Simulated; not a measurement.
# Carrier doping in GaN

Take GaN in the rock salt structure (space group Fm-3m, No. 225; a = 4.219 Å) as the base.

Carriers are added at fixed cell with a uniform background; the Fermi–Dirac width is that of 300 K.

All numbers come from PBEsol (PAW, no spin-orbit coupling).

Notes on the quantities. Fermi level from band edge: Fermi level relative to the doped band's edge (positive inside the band; to 0.05 eV).

```csv
case,Fermi level from band edge,gap between the host's bands
undoped,–,0.54 eV
electrons 5.0×10^20 cm⁻³,+0.40 eV,0.54 eV
electrons 1.5×10^21 cm⁻³,+0.80 eV,0.55 eV
electrons 5.0×10^21 cm⁻³,+1.60 eV,0.55 eV
electrons 2.0×10^22 cm⁻³,+3.15 eV,0.52 eV
holes 5.0×10^20 cm⁻³,0.00 eV,0.56 eV
holes 1.5×10^21 cm⁻³,+0.05 eV,0.58 eV
holes 5.0×10^21 cm⁻³,+0.15 eV,0.67 eV
holes 2.0×10^22 cm⁻³,+0.40 eV,1.07 eV
```

Carriers are added with a uniform compensating background; total energy and stress of such cells depend on the potential's zero and are not compared; many-body gap narrowing is missing at this level. No phonon test of stability was made. This is not the structure that GaN has at room temperature and ambient pressure.
